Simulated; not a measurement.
A structure of fcc Pt (0 0 1) on ceria (0 0 1) (film strained to the substrate, faces as cut) off equilibrium:

```
CELL_PARAMETERS angstrom
      3.86398     0.00000    -0.08307
      0.00000     3.86398    -0.01906
     -1.23703     0.18562    28.13574
ATOMIC_POSITIONS crystal
  Ce 0.02262 0.94209 0.18475
  Ce 0.48136 0.43927 0.08794
  Ce 0.11968 0.94046 0.38026
  Ce 0.56983 0.44313 0.28248
  Ce 0.66619 0.43471 0.47709
  O  0.50055 0.94067 0.13665
  O  0.00181 0.44194 0.13646
  O  0.96446 0.43407 0.04217
  O  0.46662 0.93523 0.04234
  O  0.59582 0.94307 0.33133
  O  0.09564 0.44310 0.33114
  O  0.04386 0.44292 0.23366
  O  0.54400 0.94302 0.23387
  O  0.68918 0.92878 0.52288
  O  0.19042 0.42624 0.52276
  O  0.14328 0.43922 0.42835
  O  0.64290 0.93772 0.42859
  Pt 0.78370 0.40829 0.66922
  Pt 0.28399 0.90814 0.66935
  Pt 0.25153 0.40427 0.59280
  Pt 0.75289 0.90473 0.59277
  Pt 0.86427 0.40510 0.81999
  Pt 0.36443 0.90512 0.82007
  Pt 0.32358 0.40668 0.74495
  Pt 0.82362 0.90666 0.74493
  Pt 0.93759 0.40065 0.97219
  Pt 0.43809 0.90189 0.97239
  Pt 0.40171 0.40513 0.89572
  Pt 0.90185 0.90496 0.89571
```

Computed with PBE (plane waves to 420 eV, PAW). Scalar-relativistic, without spin–orbit coupling; the runs are not spin-polarised; cerium has no Hubbard term. Its k-point mesh 8×8×1, Fermi–Dirac width 0.05 eV.

Question: What forces act on the atoms (eV/Å, in the order given), and what is the pressure?

Answer: 
| atom | Fx | Fy | Fz |
|---|---|---|---|
| Ce1 | 0.013 | -0.005 | 0.280 |
| Ce2 | 0.054 | -0.049 | 0.389 |
| Ce3 | -0.010 | -0.004 | -0.280 |
| Ce4 | 0.005 | -0.008 | 0.010 |
| Ce5 | 0.037 | -0.061 | -0.384 |
| O6 | 0.025 | 0.009 | -0.083 |
| O7 | -0.010 | -0.020 | -0.074 |
| O8 | -0.048 | -0.201 | -0.872 |
| O9 | -0.004 | -0.141 | -0.858 |
| O10 | -0.007 | -0.010 | 0.039 |
| O11 | -0.012 | -0.012 | 0.041 |
| O12 | 0.023 | -0.003 | -0.036 |
| O13 | 0.018 | -0.002 | -0.045 |
| O14 | 0.201 | -0.056 | 0.841 |
| O15 | 0.134 | -0.097 | 0.878 |
| O16 | -0.006 | -0.026 | 0.090 |
| O17 | 0.002 | 0.011 | 0.068 |
| Pt18 | -0.002 | 0.011 | 0.102 |
| Pt19 | -0.015 | 0.010 | -0.223 |
| Pt20 | -0.121 | 0.114 | -0.256 |
| Pt21 | -0.179 | 0.105 | -0.181 |
| Pt22 | -0.005 | 0.016 | 0.154 |
| Pt23 | -0.012 | 0.010 | 0.135 |
| Pt24 | -0.006 | 0.004 | -0.142 |
| Pt25 | -0.009 | 0.002 | -0.139 |
| Pt26 | -0.015 | 0.196 | 0.257 |
| Pt27 | -0.033 | 0.148 | 0.154 |
| Pt28 | -0.008 | 0.028 | -0.088 |
| Pt29 | -0.008 | 0.027 | 0.221 |

Pressure: -0.93 GPa.
